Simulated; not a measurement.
Base system: Ag in the fcc (Cu type) structure (space group Fm-3m, No. 225; a = 4.104 Å; relaxed with 0.1 eV smearing). Axes: x, y, z lie along the cube axes.

All numbers come from r2SCAN/PAW, spin-orbit coupling left out.

Strains are applied to the cell and any free atomic positions relax.

One change was made to it. Results:

| quantity | base | after |
|---|---|---|
| energy relative to the base (free energy F) | 0 meV/atom | +1.3 meV/atom |
| shortest interatomic distance | 2.902 Å | 2.869 Å |

Question: Which change produced these results?
(A) tensor shear ε_xy = +0.57 %
(B) tensor shear ε_xy = +1.43 %
(C) tensor shear ε_xy = +1.14 %

Answer: C, tensor shear ε_xy = +1.14 %. For comparison, the shortest interatomic distance in the other runs: tensor shear ε_xy = +0.57 % gives 2.886 Å; tensor shear ε_xy = +1.43 % gives 2.861 Å.

No phonon test of stability was made.
